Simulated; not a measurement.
## Hypothetical anti-perovskite Mn3SiN, magnetic orders

The reference is Mn$_{3}$SiN in the anti-perovskite structure (space group Pm-3m, No. 221; a = 3.677 Å; ferromagnetic; a hypothetical phase, not in the database extracts checked).

Each order is relaxed in cell and atoms; arrows give the starting signs on the magnetic atoms.

Level of theory: PBEsol, no spin-orbit coupling.

Notes on the quantities. space group: of the atoms, moments ignored.

```csv
change,space group,volume per atom
base,Pm-3m (No. 221),9.94 Å³
"↑↓↑↓↑↓ start, q = (0, 1/2, 1/2), 10 atoms",___,___
non-magnetic,Pm-3m (No. 221),9.89 Å³
"↑↓↑↓↑↓ start, q = (1/2, 1/2, 1/2), 10 atoms",___,10.03 Å³
```

Question: Complete the table.

Answer: 
- ↑↓↑↓↑↓ start, q = (0, 1/2, 1/2), 10 atoms, space group: Amm2 (No. 38)
- ↑↓↑↓↑↓ start, q = (0, 1/2, 1/2), 10 atoms, volume per atom: 9.99 Å³
- ↑↓↑↓↑↓ start, q = (1/2, 1/2, 1/2), 10 atoms, space group: R-3m (No. 166)

The magnetic state is the one reached from the starting moments; the real material's order can differ, and small cells can't hold many antiferromagnetic ones. Stability against distortions was not tested. Spin-polarised in the final run: ↑↓↑↓↑↓ start, q = (0, 1/2, 1/2), 10 atoms, base and ↑↓↑↓↑↓ start, q = (1/2, 1/2, 1/2), 10 atoms; the other runs are not. Mn3SiN is magnetic at this level: the ferromagnetic reference is lower in energy than the non-magnetic run.
